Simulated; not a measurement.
The parent structure is CsSnI3 in the cubic perovskite structure (space group Pm-3m, No. 221; a = 6.271 Å). Axes: x, y, z lie along the cube axes.

All numbers come from Kohn–Sham DFT with the PBE functional, run with PAW and 420 eV plane waves, no spin-orbit coupling.

For the base:

The hole mass comes out as 0.048 mₑ (at R) and the band gap comes out as 0.45 eV.

Perturbation: the cell is stretched by 1.80 % along y with no lateral relaxation, atoms relaxed at fixed cell.

**Question.** Estimate the effect on the energy relative to the base, stress, hole mass and band gap.

**Answer.** The energy grows by 1.1 meV/atom; the stress (xx, yy, zz, yz, xz, xy; compression positive) comes out as (0.02, -0.49, 0.02, 0.00, 0.00, 0.00) GPa; the hole mass goes from 0.048 mₑ (at R) to 0.056 mₑ (at R); the band gap remains 0.45 eV.

With I present, leaving out spin-orbit coupling can change the band edges. The cells carry an imposed strain or load. Masses are band curvatures over ±0.01 Å⁻¹ around the edge. Whether these cells are dynamically stable was not tested. Many cubic perovskites are stable only at high temperature; tilts and polar distortions were not tested.
